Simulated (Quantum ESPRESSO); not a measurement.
**Worked example: self-consistent single point of TiMoC₂ (R-3m, 4 atoms in the cell) in Quantum ESPRESSO**

Method of the run: PBEsol, GBRV 1.5 ultrasoft (PBESOL) pseudopotentials (plane waves; Quantum ESPRESSO).

The input file:

```fortran
&CONTROL
   calculation = 'scf',
   prefix = 'TiMoC2',
   outdir = './out',
   pseudo_dir = './',
   verbosity = 'high',
   tprnfor = .true.,
   tstress = .true.,
/
&SYSTEM
   ibrav = 5,
   celldm(1) = 10.1237071198,
   celldm(4) = 0.836423876153,
   nat = 4,
   ntyp = 3,
   ecutwfc = 50,
   ecutrho = 400,
   occupations = 'smearing',
   smearing = 'mp',
   degauss = 0.0073499,
/
&ELECTRONS
   conv_thr = 1.0e-11,
/
ATOMIC_SPECIES
Ti    47.8670  ti_pbesol_v1.4.uspp.F.UPF
Mo    95.9500  mo_pbesol_v1.uspp.F.UPF
C     12.0110  c_pbesol_v1.2.uspp.F.UPF
ATOMIC_POSITIONS {crystal}
Ti    0.0000000000    0.0000000000    0.0000000000
Mo    0.5000000000    0.5000000000    0.5000000000
C     0.7485270000    0.7485270000    0.7485270000
C     0.2514730000    0.2514730000    0.2514730000
K_POINTS {automatic}
11 11 11  0 0 0
```

Output (repeated stretches shortened):

```
     G-vector sticks info
     --------------------
     sticks:   dense  smooth     PW     G-vecs:    dense   smooth      PW
     Sum        1795     887    303                37531    13207    2581

     bravais-lattice index     =            5
     lattice parameter (alat)  =      10.1237  a.u.
     unit-cell volume          =     277.4762 (a.u.)^3
     number of atoms/cell      =            4
     number of atomic types    =            3
     number of electrons       =        34.00
     number of Kohn-Sham states=           21
     kinetic-energy cutoff     =      50.0000  Ry
     charge density cutoff     =     400.0000  Ry
     scf convergence threshold =      1.0E-11
     mixing beta               =       0.7000
     number of iterations used =            8  plain     mixing
     Exchange-correlation= SLA  PW   PSX  PSC
                           (   1   4  10   8   0   0   0)

     crystal axes: (cart. coord. in units of alat)
               a(1) = (   0.285986  -0.165114   0.943901 )
               a(2) = (   0.000000   0.330228   0.943901 )
               a(3) = (  -0.285986  -0.165114   0.943901 )

     reciprocal axes: (cart. coord. in units 2 pi/alat)
               b(1) = (  1.748337 -1.009403  0.353144 )
               b(2) = (  0.000000  2.018805  0.353144 )
               b(3) = ( -1.748337 -1.009403  0.353144 )

     ./ti_pbesol_v1.4.uspp.F.UPF
     Pseudo is Ultrasoft + core correction, Zval = 12.0
     Using radial grid of  851 points,  6 beta functions with:
     Q(r) pseudized with  6 coefficients,  rinner =    1.000   1.000   1.000
                                                       1.000   1.000

     ./mo_pbesol_v1.uspp.F.UPF
     Pseudo is Ultrasoft + core correction, Zval = 14.0
     Using radial grid of  889 points,  6 beta functions with:
     Q(r) pseudized with  6 coefficients,  rinner =    1.000   1.000   1.000
   [... lines left out ...]
         3        C      tau(   3) = (   0.0000000  -0.0000000   2.1196063  )
         4        C      tau(   4) = (   0.0000000  -0.0000000   0.7120969  )

   Crystallographic axes

     site n.     atom                  positions (cryst. coord.)
         1        Ti     tau(   1) = (  0.0000000  0.0000000  0.0000000  )
         2        Mo     tau(   2) = (  0.5000000  0.5000000  0.5000000  )
         3        C      tau(   3) = (  0.7485270  0.7485270  0.7485270  )
         4        C      tau(   4) = (  0.2514730  0.2514730  0.2514730  )

     number of k points=   146  Methfessel-Paxton smearing, width (Ry)=  0.0073
                       cart. coord. in units 2pi/alat
        k(    1) = (   0.0000000   0.0000000   0.0000000), wk =   0.0015026
        k(    2) = (  -0.1589397  -0.0917639   0.0321040), wk =   0.0090158
        k(    3) = (  -0.3178794  -0.1835277   0.0642081), wk =   0.0090158
   [... 143 lines left out ...]

     Dense  grid:    37531 G-vectors     FFT dimensions: (  72,  72,  72)

     Smooth grid:    13207 G-vectors     FFT dimensions: (  45,  45,  45)

     Initial potential from superposition of free atoms

     starting charge      32.9989, renormalised to      34.0000

     negative rho (up, down):  1.000E-03 0.000E+00
     Self-consistent Calculation

     iteration #  1     ecut=    50.00 Ry     beta= 0.70
     Davidson diagonalization with overlap

---- Real-time Memory Report at c_bands before calling an iterative solver
           178 MiB given to the printing process from OS
           132 MiB allocation reported by mallinfo(arena+hblkhd)
------------------
     ethr =  1.00E-02,  avg # of iterations =  2.0

     negative rho (up, down):  1.217E-03 0.000E+00

     total energy              =    -277.77943257 Ry
     estimated scf accuracy    <       5.51721409 Ry

     iteration #  2     ecut=    50.00 Ry     beta= 0.70
     Davidson diagonalization with overlap

---- Real-time Memory Report at c_bands before calling an iterative solver
           267 MiB given to the printing process from OS
           164 MiB allocation reported by mallinfo(arena+hblkhd)
------------------
     ethr =  1.00E-02,  avg # of iterations =  5.4

     negative rho (up, down):  4.827E-04 0.000E+00

     total energy              =    -277.07199709 Ry
   [... lines left out ...]
     estimated scf accuracy    <       0.72156986 Ry

   [... 13 blocks of this kind left out ...]

     iteration # 17     ecut=    50.00 Ry     beta= 0.70
     Davidson diagonalization with overlap

---- Real-time Memory Report at c_bands before calling an iterative solver
           286 MiB given to the printing process from OS
           167 MiB allocation reported by mallinfo(arena+hblkhd)
------------------
     ethr =  1.64E-12,  avg # of iterations =  3.0

     negative rho (up, down):  6.604E-04 0.000E+00

     total energy              =    -281.58815887 Ry
     estimated scf accuracy    <          1.2E-11 Ry

     iteration # 18     ecut=    50.00 Ry     beta= 0.70
     Davidson diagonalization with overlap

---- Real-time Memory Report at c_bands before calling an iterative solver
           286 MiB given to the printing process from OS
           167 MiB allocation reported by mallinfo(arena+hblkhd)
------------------
     ethr =  1.00E-13,  avg # of iterations =  4.4

     negative rho (up, down):  6.604E-04 0.000E+00
     End of self-consistent calculation

          k = 0.0000 0.0000 0.0000 (  1701 PWs)   bands (ev):

   -44.0415 -39.2469 -18.1807 -17.9402 -17.9402 -15.7041 -15.4235 -15.4235
     4.1878   7.8743  10.2730  12.9397  12.9397  16.4639  16.4639  16.5392
    18.0100  18.0100  18.0861  18.1748  18.1748

     occupation numbers
     1.0000   1.0000   1.0000   1.0000   1.0000   1.0000   1.0000   1.0000
     1.0000   1.0000   1.0000   1.0000   1.0000   1.0000   1.0000   1.0000
    -0.0086  -0.0086  -0.0004  -0.0000  -0.0000

          k =-0.1589-0.0918 0.0321 (  1680 PWs)   bands (ev):

   -44.0366 -39.2430 -18.1705 -17.9849 -17.9503 -15.7013 -15.4550 -15.4305
     4.3720   7.7283  10.4957  12.9913  13.0480  15.9349  16.1820  16.3106
    16.5942  17.6970  18.4621  18.9659  19.4127

     occupation numbers
     1.0000   1.0000   1.0000   1.0000   1.0000   1.0000   1.0000   1.0000
     1.0000   1.0000   1.0000   1.0000   1.0000   1.0000   1.0000   1.0000
     1.0000   1.0346  -0.0000  -0.0000  -0.0000

   [... 144 blocks of this kind left out ...]

     the Fermi energy is    17.8125 ev

!    total energy              =    -281.58815887 Ry
     estimated scf accuracy    <          3.0E-12 Ry
     smearing contrib. (-TS)   =       0.00000589 Ry
     internal energy E=F+TS    =    -281.58816477 Ry

     The total energy is F=E-TS. E is the sum of the following terms:
     one-electron contribution =     -44.47895918 Ry
     hartree contribution      =      41.73169148 Ry
     xc contribution           =     -44.31207787 Ry
     ewald contribution        =    -234.52881920 Ry

     convergence has been achieved in  18 iterations

     negative rho (up, down):  6.604E-04 0.000E+00

     Forces acting on atoms (cartesian axes, Ry/au):

     atom    1 type  1   force =     0.00000000    0.00000000   -0.00000000
     atom    2 type  2   force =     0.00000000    0.00000000   -0.00000000
     atom    3 type  3   force =    -0.00000000    0.00000000    0.00786865
     atom    4 type  3   force =     0.00000000    0.00000000   -0.00786865

     Total force =     0.011128     Total SCF correction =     0.000002

     negative rho (up, down):  6.604E-04 0.000E+00
          total   stress  (Ry/bohr**3)                   (kbar)     P=      -99.68
  -0.00068726   0.00000000   0.00000000         -101.10        0.00        0.00
   0.00000000  -0.00068726  -0.00000000            0.00     -101.10       -0.00
   0.00000000  -0.00000000  -0.00065841            0.00       -0.00      -96.86

   JOB DONE.
```

The run converged in 18 iterations.

The starting cell comes from a database of computed structures (which also holds hypothetical and non-ambient phases and stackings), without a prior relaxation at this level. Spin polarisation is off. With a pressure of about -10 GPa the cell is away from its equilibrium volume at this level.

Cost on one core of a shared machine: roughly 6 min.
